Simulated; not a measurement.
## The (115) surface of silicon (in the relaxation 2 B–Si bonds formed), 2 pairs of surface atoms bonded, B on one of 6 surface atoms (three bonds, no cap there), Cl on every dangling bond elsewhere (bottom of the slab: built like the top, H on every dangling bond, free)

These are PBE (plane waves to 420 eV, PAW) values and carry that method's errors.

Model: 59-atom slab, 15.8 Å thick at the start with caps and adatoms, 4x3x1 mesh, Fermi-Dirac 0.025 eV, dipole correction, 8 atoms held, the rest relaxed; no symmetry held; no spin, no spin-orbit, no U. It is one candidate, not shown to be the stable structure of the face.

The gap of the slab on its k-mesh is 0.85 eV. The highest filled level below the top vacuum level is 6.02 eV and the energy released by relaxation comes out as 3.97 eV. The cost is very roughly 50 core-minutes.
